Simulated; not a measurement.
Seebeck coefficient (μV/K, mean over directions) of n-type TlBr (Pm-3m) against carrier density, HSE06 with spin-orbit coupling, rigid bands run with an electronic-structure code. Computed gap 1.32 eV; densities at which minority carriers matter at this gap, or further valleys turn the trend, are left out. Conductivity mass 0.27 mₑ (harmonic mean over directions), N_c = 3.4e18 cm⁻³ at 300 K.

```tsv
electron density	300 K	500 K
1e16 cm⁻³	-715	-783
1e17 cm⁻³	[?]	-585
1e18 cm⁻³	-320	-387
3e18 cm⁻³	-230	-295
1e19 cm⁻³	[?]	-199
3e19 cm⁻³	-79	-123
1e20 cm⁻³	-39	[?]
3e20 cm⁻³	-22	-37
1e21 cm⁻³	-21	-35
```

What belongs in the gaps?


- 1e17 cm⁻³, 300 K: -517
- 1e19 cm⁻³, 300 K: -141
- 1e20 cm⁻³, 500 K: -65

Rigid bands with a gap fixed in temperature, one relaxation time for all states, no polarons or phonon drag, and whether or not such doping can be reached. Geometry: cell and atoms relaxed with PBEsol+D3(BJ).

PBEsol with a dispersion correction tends to overbind, so the cell can be several per cent short, in bad cases over ten, which shifts the gap and the band masses of TlBr too.
